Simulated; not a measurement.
A run: Cu2O with a change (O → Te); PBE, PAW, 420 eV (spin-orbit coupling left out), earlier PAW set.

Input:

Input:
```yaml
crystal:
  lattice:
    - [5.6500936249, 0, 0]
    - [0, 5.6500936249, 0]
    - [0, 0, 5.6500936249]
  atoms:
    - { symbol: Cu, position: [0.75, 0.75, 0.75] }
    - { symbol: Cu, position: [0.75, 0.25, 0.25] }
    - { symbol: Cu, position: [0.25, 0.75, 0.25] }
    - { symbol: Cu, position: [0.25, 0.25, 0.75] }
    - { symbol: Te, position: [0, 0, 0] }
    - { symbol: Te, position: [0.5, 0.5, 0.5] }
basis: { ecutwfc: 420, ecutrho_ratio: 4, xc_grid: 2, fft_grid_basis: typed }
kpoints: { mp_grid: { grid: [6, 6, 6] } }
hamiltonian:
  xc: pbe
  dispersion: none
  pseudopotentials: { paw: { folder: ./paw }, kind: paw }
scf: { occupations: { method: fermi_dirac, width: 0.05 }, convergence: { dr2_threshold: 0.0000000006 } }
output: { forces: true, stress: true }
checkpoint: { write: state.ck, write_every: 1000 }
```

Output (explanatory and most iteration lines left out):

```
Pseudopotential: Cu, paw, valence charge 19
Pseudopotential: Te, paw, valence charge 16
Crystal: 6 atoms, lattice volume = 180.371 Å³
Basis set: ecut = 420 eV, 3575 PW (Γ), exchange–correlation on 80×80×80 points (8 copies of the dense FFT grid, shifted against one another)
Bands: 61, of which v1, the nominal top of the filled ones, is band 54 counted from 1 (53 counted from 0)
Symmetry: 48 space group operations
Space group: Pn-3m (ITA 224), of the structure as read, at distance tolerance 5.7e-5 Å
k-points: 20 of 216
Functional: x = pbe(κ = 0.804, μ = 0.2195149727645171), c = pbe(β = 0.06672455060314922)
SCF iter   1: F=—  HF=-40459.591745 eV  |F-HF|=—  |Δ(HF+E_count)|=         —  Δρ=5.22e-2  dr2=2.89e0  ethr=3.10e-3  ⟨swp⟩=8.0  Hψ=5085  notcnv=0
SCF iter   2: F=—  HF=-40459.575471 eV  |F-HF|=—  |Δ(HF+E_count)|=   1.63e-2  Δρ=2.94e-2  dr2=7.90e-1  ethr=2.68e-3  ⟨swp⟩=2.0  Hψ=2065  notcnv=0  defer=26
SCF 1 converged in 12 iterations: F = -40459.234655 eV  dr2 = 1.25e-10
SCF converged after 12 iterations
Free energy (F): -40459.234655 eV
Internal energy: -40459.234655 eV  (E = F + TS)
E sigma→0 (E₀):  -40459.234655 eV
Fermi energy:    6.003351 eV
--- Forces (eV/Å), atoms counted from 1 ---
  atom   1  Cu     0.00000000    -0.00000000     0.00000000
  atom   2  Cu     0.00000000    -0.00000000    -0.00000000
  atom   3  Cu     0.00000000    -0.00000000    -0.00000000
  atom   4  Cu     0.00000000    -0.00000000     0.00000000
  atom   5  Te     0.00000000     0.00000000     0.00000000
  atom   6  Te     0.00000000    -0.00000000     0.00000000
--- Stress (GPa, compression-positive) ---
        0.001639       0.000000       0.000000
        0.000000       0.001639       0.000000
        0.000000       0.000000       0.001639
  P = ⅓ Tr σ = 0.0016 GPa (0.016 kbar)
```

Spin-orbit coupling, missing from the scalar runs, can matter with Te. Stability against distortions was not tested. The final runs are not spin-polarised. The cell was made from Cu2O by this change: O → Te; the result is a hypothetical phase, not in the database extracts checked.
